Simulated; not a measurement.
Al (fcc), Σ9 (114) [1-10] symmetric tilt. One Sc atom replaces one Al atom in a bicrystal of 34 atoms (one solute to 35 Å² of one boundary, a high coverage); atoms relaxed, cell held. Energies count from the site farthest from both boundaries, which lies only 3.9 Å away; negative means that the solute is drawn to the site. The cell is neutral. k-points: Γ-centred 3×11×2 mesh; occupations: Fermi-Dirac, 0.10 eV; spin polarisation not allowed. Spin-orbit coupling is left out.

Sites tried, by distance from the nearest boundary plane (Å): 0.00, 0.00, 1.35, 1.38.

Task: Does Sc segregate by PBE run with an electronic-structure code, and with what energy at each site?

Result: 0.00 Å: -0.13 eV; 0.00 Å: 0.36 eV; 1.35 Å: 0.23 eV; 1.38 Å: -0.05 eV. The most favoured site tried binds it by 0.13 eV.
